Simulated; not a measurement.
Structures of equal composition on the (100) surface of rock-salt TiC: Ru on all Ti sites of the second plane; Ru on all Ti sites of the top plane. The slabs share one bottom face, and each structure is named by its start. These are constructed structures in small cells; real faces may alloy, dewet or reconstruct in larger ones, and not all known structures of the face are among them. Slabs of about 10 Å with all that they carry, Fermi-Dirac smearing of 0.1 eV. Bottom of the slabs: a bare face, its two planes held. Relaxed from the named starts with such symmetry as they have, on meshes of like density; energies extrapolated to zero smearing; no spin-orbit coupling, no U. Spin-polarised runs, if any, are marked in brackets, and their order is one that fits the cell; the others ran without spin.

Host crystal: rock-salt TiC, a metal or without a clear band gap (PBE).

Method: r2SCAN, at the PBE geometry (plane waves to 500 eV, PAW).

Question: Put the candidates in order of energy per 1x1 cell, lowest first, for r2SCAN, at the PBE geometry.

Answer: Ru on all Ti sites of the top plane (0.000 eV), Ru on all Ti sites of the second plane (0.381 eV)
